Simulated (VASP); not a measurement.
TaC: energy against volume

TaC (rock salt, Fm-3m, 10.804 Å³/atom and stress up to 0.06 GPa in the relaxed cell, cube axes along x, y and z) under an equal strain ε along all three axes. LDA in VASP (plane waves, PAW), 600 eV, 18×18×18 Γ-centred mesh, Methfessel-Paxton smearing 0.10 eV; ions are relaxed, or left where forces stay under 0.02 eV/Å, within the symmetry of each cell.

Here V stands for volume and E for E less E0.

```csv
volume (Å³/atom),E less E0 (meV/atom),pressure (GPa)
9.8606,?,?
10.1687,46.90,24.59
10.3251,26.05,17.80
10.4832,11.48,11.45
10.6428,2.89,5.50
10.8041,0.00,-0.06
10.9669,2.55,-5.25
11.1314,10.29,-10.10
11.2976,22.96,-14.62
11.4654,40.33,-18.83
```

Taking the third-order Birch-Murnaghan form, a cubic in V^(-2/3) for E over the 9 complete rows: With u = V^(-2/3) - 0.205, the rows have u = 0.008054, 0.005897, 0.003771, 0.001679, -0.000383, -0.002413, -0.004414, -0.006386, -0.008329. Least squares gives E = 0.122 + 556.88·u + 649282·u² + 335630·u³. Residuals (row less fit): 0.001, -0.003, 0.007, 0.001, -0.004, -0.004, 0.005, 0.003, -0.002; standard error 0.005 (degrees of freedom: 5). Its minimum lies at u = -0.000429, so V0 = (0.204571)^(-3/2) = 10.81. There d²E/du² = 1298000 and d³E/du³ = 2014000, so B0 = (4/9) × 10.81^(-7/3) × 1298000 × 0.160218 = 358 GPa (the last factor turns the table's units into GPa), and B0' = 4 + (2/3) × 0.204571 × (2014000)/1298000 = 4.2. B0' rests on the cubic coefficient alone and has a standard error well under 0.1 from these residuals.

**Question.** Estimate the missing E (V = 9.8606); what did the run itself give?

**Answer.** u = 0.012469, so E = 0.122 + 556.88 × 0.012469 + 649282 × 0.012469² + 335630 × 0.012469³ = 108.664 meV/atom. The calculation gives 108.62 meV/atom, 0.044 meV/atom below the prediction (0.0 % of the range of E in the table). The row lies outside the fitted rows, so this is an extrapolation. The scatter of the fitted rows lies at the last printed digit.

In a metal these values are sensitive to mesh and smearing; energies are taken to zero smearing, stresses follow the free energy. Other structures, which can take over under pressure, weren't tried. The same form fitted to the pressure column gives B0' = 4.2; series where the two differ by over 0.4 aren't shown. For TaC: the electron count is odd and the run is not spin-polarised, which forces a metal. Rows are the converged runs of the series near zero and its far end, less any whose ions stayed unrelaxed beside relaxed ones; series whose fitted rows scatter by over a few per cent of the range, as at a crossing or softening among them, aren't shown in this form.
